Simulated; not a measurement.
The parent structure is Ge in the diamond structure (space group Fd-3m, No. 227; a = 5.762 Å). Axes: x, y, z lie along the cube axes.

Level of theory: plane-wave PAW DFT at the PBE level (unnamed code 420 eV), no spin-orbit coupling, earlier PAW set.

Base values:

The pressure comes out as 0.0 GPa, the shortest interatomic distance is 2.495 Å and the band gap comes out as zero.

Modification: biaxial strain +2.44 %, plane normal [001], relaxed out of plane (Cartesian); in-plane vectors clamped, the third vector and the atoms free.

### Question
What does the calculation give for the pressure, shortest interatomic distance, energy relative to the base and band gap after the change?

### Answer
The pressure (mean of the normal stresses, compression positive) goes from zero to -1.7 GPa; the shortest interatomic distance grows by 0.027 Å (2.495 Å → 2.522 Å); the energy goes up by 9.4 meV/atom; the band gap remains zero.

No phonon test of stability was made. The zero or small gap of Ge can change with the level of theory.
